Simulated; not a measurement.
We consider stishovite (SiO2), described by revPBE (PAW).

Settings: plane-wave cutoff 520 eV, 8×8×12 k mesh (along the axes of the cell as run), Fermi–Dirac smearing 0.01 eV, scalar-relativistic PAW data made under PBE.

Shape and atoms are relaxed at each volume.

The direct gap at Γ against volume; x = 100 ln(V/8.173 Å³). One gap is withheld.

```csv
V (Å³/atom),x,gap (eV)
7.846,-4.08,5.467
8.009,-2.03,5.159
8.173,0.00,4.875
8.336,1.97,4.617
8.500,3.92,?
```

Fit a straight line to the rows shown, give the volume deformation potential and predict the withheld gap.

Means of the 4 rows: x̄ = -1.035, ȳ = 5.0295 eV. Σ(x − x̄)(y − ȳ) = -2.8605 and Σ(x − x̄)² = 20.363, so the slope is -0.1405 eV per unit of x, and dE_g/d ln V = -14.1 eV. At x = 3.92: 5.0295 + (-0.1405) × (3.92 − (-1.035)) = 4.333 eV. The run gives 4.387 eV, 0.054 eV above the line, as the curve bends the same way over all rows.

Note: the bulk modulus comes from volumes at which shape and atoms were relaxed.
